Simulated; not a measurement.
A 48-atom cell of Al on the Cu site in CuAl2 (I4/mcm), charge 0, off equilibrium (a step of a relaxation). Calculation: PBE, PAW (plane waves to 420 eV). 4×4×4 shifted k-points, no spin polarisation. The relaxation began from host sites. No random moves were made, so the site's symmetry is held.

```
48
Lattice="6.057 6.057 0.000 -6.057 6.057 0.000 0.000 0.000 9.753" Properties=species:S:1:pos:R:3 pbc="T T T"
Al    -0.960     2.069     2.438
Al    -3.988     5.098     0.000
Al     0.960     2.069     0.000
Al    -0.960     3.988     0.000
Al    -2.069     5.098     2.438
Al    -3.988     7.017     2.438
Al     0.960     3.988     2.438
Al    -2.069     7.017     0.000
Al     2.069     5.098     0.000
Al    -0.960     8.126     2.438
Al     3.988     5.098     2.438
Al     2.069     7.017     2.438
Al     0.960     8.126     0.000
Al    -0.960    10.046     0.000
Al     3.988     7.017     0.000
Al     0.960    10.046     2.438
Al     0.000     0.000     1.219
Cu     0.000     0.000     3.658
Cu    -3.029     3.029     1.219
Cu    -3.029     3.029     3.658
Cu     3.029     3.029     1.219
Cu     3.029     3.029     3.658
Cu     0.000     6.057     1.219
Cu     0.000     6.057     3.658
Al    -0.960     2.069     7.315
Al    -3.988     5.098     4.877
Al     0.960     2.069     4.877
Al    -0.960     3.988     4.877
Al    -2.069     5.098     7.315
Al    -3.988     7.017     7.315
Al     0.960     3.988     7.315
Al    -2.069     7.017     4.877
Al     2.069     5.098     4.877
Al    -0.960     8.126     7.315
Al     3.988     5.098     7.315
Al     2.069     7.017     7.315
Al     0.960     8.126     4.877
Al    -0.960    10.046     4.877
Al     3.988     7.017     4.877
Al     0.960    10.046     7.315
Cu     0.000     0.000     6.096
Cu     0.000     0.000     8.534
Cu    -3.029     3.029     6.096
Cu    -3.029     3.029     8.534
Cu     3.029     3.029     6.096
Cu     3.029     3.029     8.534
Cu     0.000     6.057     6.096
Cu     0.000     6.057     8.534
```

Task: Which atoms (counted from 1) feel the largest forces, and how much energy is released by the end of this relaxation?

Result: 
```tsv
atom	Fx	Fy	Fz	size (eV/Å)
Al1	-0.29	0.53	0.28	0.66
Al2	0.53	-0.29	-0.28	0.66
Al3	0.29	0.53	-0.28	0.66
Al6	0.53	0.29	0.28	0.66
Al14	-0.29	-0.53	-0.28	0.66
Al15	-0.53	0.29	-0.28	0.66
Al16	0.29	-0.53	0.28	0.66
Al11	-0.53	-0.29	0.28	0.66
```
Relaxation lowers the energy by 0.25 eV.
